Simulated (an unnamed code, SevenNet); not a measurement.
# How the lattice parameter c of LiAlO2 (R-3m, No. 166, 4 atoms in the cell; start mp-8001; a measured phase of this formula has another space group) moves with the method

No measured value is used here.

| level (code) | value (Å) |
|---|---|
| SevenNet-l3i5 | 14.392 |
| LDA (unnamed code) | (withheld) |
| PBE (unnamed code) | 14.348 |
| PBE-D3(BJ) (unnamed code) | 14.097 |
| r²SCAN (unnamed code) | 14.157 |

Problem. Some entries are withheld; supply them.

Solution. 
- LDA (unnamed code), value (Å): 13.940

SevenNet-l3i5, PBE, PBE-D3(BJ): the relaxation could not lower the start's symmetry, so the cell can be a saddle point above a distorted one. Cutoffs differ between the levels. The unnamed code's density-functional and Hartree–Fock values are scalar-relativistic unless marked +SOC, with PAW data made under PBE.

Machine-learned potentials (SevenNet-l3i5) are trained on DFT data: a solid inside that data is no test of them.

A start named mp-… is a Materials Project structure, which need not be a measured phase.
